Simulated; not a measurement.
Functionals compared on the (001) surface of TiAl3 in its 1x1 cell (cut with top plane 2 Al, bottom plane 2 Al), outermost plane spacing 2.15 Å in the ideal cut (one of several cuts of this face), with 2 Al a cell over the bulk's ratio, in the program (plane waves, PAW). The structure was relaxed with PBE; the other rows are single points on it. Cutoff 420 eV (500 eV for r2SCAN).

Set-up: 14 atoms, Al11Ti3, 12.9 Å thick at the start; mesh 10x10x1; 0.1 eV smearing; dipole correction on; all atoms relaxed; symmetry of the start imposed; no spin, no spin-orbit, no U. These notes are the PBE run's.

```tsv
functional	work function of the top face (eV)	rough cost of the single point
PBE	4.24	–
LDA	4.41	roughly 40 core-seconds
PBEsol	[?]	very roughly 40 core-seconds
RPBE	4.16	roughly 40 core-seconds
r2SCAN	4.26	very roughly 80 core-seconds
```

Question: Complete the blanks.

Answer: 
- PBEsol, work function of the top face (eV): 4.30

The program is an electronic-structure code.
